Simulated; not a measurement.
## Effect of holes 5.0×10^21 cm⁻³ on AlAs

The parent structure is AlAs in the zinc blende structure (space group F-43m, No. 216; a = 5.678 Å).

Now apply this change: hole doping at 5.0×10^21 cm⁻³ (0.229 per cell), with a uniform compensating background at fixed cell and a 300 K Fermi–Dirac width.

Method: r2SCAN, no spin-orbit coupling. Γ-centred 23×23×23 mesh, Fermi–Dirac width 0.0259 eV.

The gap between the host's bands goes up by 0.175 eV, from 1.82 eV to 1.99 eV and the gap character is still indirect, Γ → X. The valley order (the lowest conduction-band minima on the path, energy above the VBM, named in the base's zone) changes from X along ⟨100⟩ 1.82 eV; L along ⟨111⟩ 2.62 eV; Γ 2.63 eV to X along ⟨100⟩ 1.99 eV; Γ 2.70 eV; L along ⟨111⟩ 2.72 eV and the Fermi level relative to the doped band's edge (positive inside the band; to 0.05 eV) amounts to +0.50 eV.

Charged cell with a jellium background: band edges are those of the host's band count, energies are not comparable with the neutral cell, and many-body gap narrowing is missing. Gaps are Kohn–Sham eigenvalue differences; semilocal functionals usually give less than the measured gap. Stability against distortions was not tested.
